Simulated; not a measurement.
**PBE against r2SCAN: Lu, pressure −1 GPa**

Base system: Lu in the hcp (Mg type) structure (space group P6_3/mmc, No. 194; a = 3.507 Å, c = 5.462 Å).

(Cell as relaxed with PBE.)

Levels (PAW, earlier PAW set): PBE (420 eV, no spin-orbit coupling); r2SCAN (500 eV, spin-orbit coupling left out).

Each level relaxes its own structure.

```
base                      PBE    r2SCAN
-------------------  --------  --------
volume per atom      29.09 Å³  28.99 Å³
lattice parameter a   3.507 Å   3.504 Å
band gap                 zero      zero
```

It is then changed as follows: a negative pressure, −1 GPa.

```tsv
quantity	PBE	r2SCAN
lattice parameter a	3.533 Å	(withheld)
c/a ratio	1.558	(withheld)
```

Predict the r2SCAN column.


- lattice parameter a, r2SCAN: 3.529 Å
- c/a ratio, r2SCAN: 1.558

PBE's lattice parameter a lies 0.004 Å above r2SCAN's (0.1 %); the two agree on the c/a ratio. Neither level is exact; r2SCAN is the comparison here, not a measurement.

Load acts through the strain it causes; cell and atoms are relaxed under it. Whether these cells are dynamically stable was not tested.
